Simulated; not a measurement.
The reference is Ba$_{2}$HfO$_{4}$ (space group I4/mmm, No. 139; a = 4.173 Å, c = 13.431 Å; a cell from a computed database, its experimental status unchecked).

(Cell as relaxed with PBE-D3(BJ).)

Levels (PAW, earlier PAW set): PBE-D3(BJ) (420 eV, no spin-orbit coupling); r2SCAN+rVV10 (500 eV, no SOC).

Each level relaxes its own structure.

```json
[
 {"base": "volume per atom", "PBE-D3(BJ)": "16.70 Å³", "r2SCAN+rVV10": "16.54 Å³"},
 {"base": "lattice parameter a", "PBE-D3(BJ)": "4.173 Å", "r2SCAN+rVV10": "4.151 Å"},
 {"base": "band gap", "PBE-D3(BJ)": "3.47 eV", "r2SCAN+rVV10": "3.76 eV"}
]
```

Now apply this change: a negative pressure, −1 GPa.

```csv
quantity,PBE-D3(BJ),r2SCAN+rVV10
volume per atom,16.85 Å³,(withheld)
shift of the gap caused by the change,+0.01 eV,(withheld)
electron mass,"0.74 mₑ along k, 0.48 mₑ across (at M)",(withheld)
smallest direct gap,3.66 eV,(withheld)
band gap,3.48 eV,(withheld)
```

Predict the r2SCAN+rVV10 column.


- volume per atom, r2SCAN+rVV10: 16.67 Å³
- shift of the gap caused by the change, r2SCAN+rVV10: +0.01 eV
- electron mass, r2SCAN+rVV10: 0.73 mₑ along k, 0.47 mₑ across (at M)
- smallest direct gap, r2SCAN+rVV10: 3.96 eV
- band gap, r2SCAN+rVV10: 3.77 eV

PBE-D3(BJ)'s volume per atom lies 0.18 Å³ above r2SCAN+rVV10's (1.1 %); PBE-D3(BJ)'s smallest direct gap lies 0.30 eV below r2SCAN+rVV10's; PBE-D3(BJ)'s band gap lies 0.29 eV below r2SCAN+rVV10's; the two agree on the shift of the gap caused by the change. Neither level is exact; r2SCAN+rVV10 is the comparison here, not a measurement.

Spin-orbit coupling, missing from the scalar runs, can matter with Hf. Load acts through the strain it causes; cell and atoms are relaxed under it. Effective masses come from finite differences of ±0.01 Å⁻¹. Along k means along the line from Γ to the band edge. No phonon test of stability was made.
